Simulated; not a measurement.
Start from LaN in the rock salt structure (space group Fm-3m, No. 225; a = 5.251 Å; a model cell).

It is then changed as follows: cell and atoms relaxed at a pressure of 10 GPa.

Levels (PAW): PBEsol (420 eV, without spin-orbit coupling); PBEsol+SOC (420 eV, spin-orbit coupling included).

The geometry is relaxed with PBEsol.

```
Item               Result
---------------  --------
PBEsol pressure  10.0 GPa
```

With PBEsol+SOC at the same geometry, the pressure falls by 0.2 GPa to 9.8 GPa.

Single points use the geometry relaxed with PBEsol. Differences between runs with and without spin-orbit coupling are approximate. Load acts through the strain it causes; cell and atoms are relaxed under it. Stability against distortions was not tested. Competing high-pressure phases were not computed. The base started in P3_121 and relaxed to Fm-3m at this level. The runs without spin-orbit coupling are not spin-polarised.
